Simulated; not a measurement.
Start of a relaxation of (InP)7/(CdSe)7 wurtzite (11-20) superlattice on CdSe (InP held in this type, which need not be the stable form):

```xyz
56
Lattice="7.5910 0.0000 0.0000 0.0000 7.1544 0.0000 0.0000 0.0000 29.5851" Properties=species:S:1:pos:R:3 pbc="T T T"
In     0.0000     0.0000     0.0000
P      0.0000     2.6901     0.0000
In     5.0606     3.5772     0.0000
P      5.0606     6.2673     0.0000
In     3.7955     0.0000     2.0348
P      3.7955     2.6901     2.0348
In     1.2652     3.5772     2.0348
P      1.2652     6.2673     2.0348
In     0.0000     0.0000     4.0697
P      0.0000     2.6901     4.0697
In     5.0606     3.5772     4.0697
P      5.0606     6.2673     4.0697
In     3.7955     0.0000     6.1045
P      3.7955     2.6901     6.1045
In     1.2652     3.5772     6.1045
P      1.2652     6.2673     6.1045
In     0.0000     0.0000     8.1393
P      0.0000     2.6901     8.1393
In     5.0606     3.5772     8.1393
P      5.0606     6.2673     8.1393
In     3.7955     0.0000    10.1742
P      3.7955     2.6901    10.1742
In     1.2652     3.5772    10.1742
P      1.2652     6.2673    10.1742
In     0.0000     0.0000    12.2090
P      0.0000     2.6901    12.2090
In     5.0606     3.5772    12.2090
P      5.0606     6.2673    12.2090
Cd     3.7955     0.0000    14.3222
Se     3.7955     2.6901    14.3222
Cd     1.2652     3.5772    14.3222
Se     1.2652     6.2673    14.3222
Cd     0.0000     0.0000    16.5138
Se     0.0000     2.6901    16.5138
Cd     5.0606     3.5772    16.5138
Se     5.0606     6.2673    16.5138
Cd     3.7955     0.0000    18.7054
Se     3.7955     2.6901    18.7054
Cd     1.2652     3.5772    18.7054
Se     1.2652     6.2673    18.7054
Cd     0.0000     0.0000    20.8971
Se     0.0000     2.6901    20.8971
Cd     5.0606     3.5772    20.8971
Se     5.0606     6.2673    20.8971
Cd     3.7955     0.0000    23.0887
Se     3.7955     2.6901    23.0887
Cd     1.2652     3.5772    23.0887
Se     1.2652     6.2673    23.0887
Cd     0.0000     0.0000    25.2803
Se     0.0000     2.6901    25.2803
Cd     5.0606     3.5772    25.2803
Se     5.0606     6.2673    25.2803
Cd     3.7955     0.0000    27.4719
Se     3.7955     2.6901    27.4719
Cd     1.2652     3.5772    27.4719
Se     1.2652     6.2673    27.4719
```

Calculation: PBE (plane waves to 420 eV, PAW). Spin–orbit coupling is left out. Its k-point mesh 3×4×1, Fermi–Dirac width 0.01 eV.

Held fixed: cell quantities a, b, angles; free forces relaxed under 0.02 eV/Å.

Task: What does it relax into, and how much energy is released?

Result: The energy falls by 0.609 eV, and the end has space group Pmc2_1, which the start had and the run cannot lower.

```xyz
56
Lattice="7.5910 0.0000 0.0000 0.0000 7.1544 0.0000 0.0000 0.0000 29.7146" Properties=species:S:1:pos:R:3 pbc="T T T"
In    -0.0648     0.0284     0.0559
P     -0.0589     2.6374    -0.0286
In     5.1254     3.6056     0.0559
P      5.1195     6.2146    -0.0286
In     3.8120    -0.0251     2.0146
P      3.7284     2.6318     2.0172
In     1.2486     3.5521     2.0146
P      1.3322     6.2091     2.0172
In     0.0089    -0.0248     4.0756
P     -0.0563     2.6341     4.0780
In     5.0517     3.5524     4.0756
P      5.1169     6.2113     4.0780
In     3.8043    -0.0249     6.1312
P      3.7381     2.6331     6.1312
In     1.2563     3.5524     6.1312
P      1.3226     6.2103     6.1312
In     0.0089    -0.0248     8.1869
P     -0.0563     2.6341     8.1844
In     5.0517     3.5524     8.1869
P      5.1169     6.2113     8.1844
In     3.8120    -0.0251    10.2479
P      3.7284     2.6318    10.2453
In     1.2486     3.5521    10.2479
P      1.3322     6.2091    10.2453
In    -0.0648     0.0284    12.2066
P     -0.0589     2.6374    12.2910
In     5.1254     3.6056    12.2066
P      5.1195     6.2146    12.2910
Cd     3.8684    -0.0192    14.3259
Se     3.7998     2.7211    14.4022
Cd     1.1922     3.5580    14.3259
Se     1.2608     6.2983    14.4022
Cd    -0.0203     0.0458    16.6059
Se     0.0188     2.7334    16.6082
Cd     5.0810     3.6230    16.6059
Se     5.0418     6.3106    16.6082
Cd     3.7875     0.0446    18.8013
Se     3.8031     2.7327    18.7918
Cd     1.2732     3.6218    18.8013
Se     1.2575     6.3099    18.7918
Cd    -0.0041     0.0417    20.9885
Se     0.0049     2.7307    20.9885
Cd     5.0647     3.6189    20.9885
Se     5.0557     6.3079    20.9885
Cd     3.7875     0.0446    23.1758
Se     3.8031     2.7327    23.1853
Cd     1.2732     3.6218    23.1758
Se     1.2575     6.3099    23.1853
Cd    -0.0203     0.0458    25.3712
Se     0.0188     2.7334    25.3688
Cd     5.0810     3.6230    25.3712
Se     5.0418     6.3106    25.3688
Cd     3.8684    -0.0192    27.6512
Se     3.7998     2.7211    27.5749
Cd     1.1922     3.5580    27.6512
Se     1.2608     6.2983    27.5749
```
